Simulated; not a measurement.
Start from an ordered model of ZnInGaO₄ (space group R3m, No. 160): Ga and Zn fill separate layers here, while in the real crystal they are mixed on the same sites.

```xyz
7
Lattice="1.6780 0.9688 8.7047 -1.6780 0.9688 8.7047 0.0000 -1.9376 8.7047" Properties=species:S:1:pos:R:3 pbc="T T T"
In     0.0000     0.0000    26.0335
Ga     0.0000     0.0000     5.5611
Zn     0.0000     0.0000    20.4001
O      0.0000     0.0000     3.5640
O      0.0000     0.0000    22.9534
O      0.0000     0.0000     7.5411
O      0.0000     0.0000    18.4029
```

Cartesian axes are those of the cell as printed.

Method: plane-wave PAW DFT at the PBE level (unnamed code 420 eV), no SOC, earlier PAW set.

Before the change:

The electron mass comes out as 0.17 mₑ along c, 0.19 mₑ across (at Γ) and the width of the top valence band is 0.45 eV.

It is then changed as follows: biaxial strain −1.21 %, plane normal [001], relaxed out of plane (Cartesian); in-plane vectors clamped, the third vector and the atoms free.

Question: How does this affect the electron mass, in-plane stress, width of the top valence band and ratio −ε⊥/ε∥?

Answer: The electron mass becomes 0.17 mₑ out of plane, 0.19 mₑ in plane (at Γ) (base: 0.17 mₑ along c, 0.19 mₑ across (at Γ)); the mean in-plane stress (compression positive) amounts to +3.3 GPa; the width of the top valence band grows by 0.09 eV to 0.54 eV; the ratio −ε⊥/ε∥ amounts to 0.93.

The levels and masses belong to the bands next to the band gap. Masses are band curvatures over ±0.01 Å⁻¹ around the edge. Whether these cells are dynamically stable was not tested.
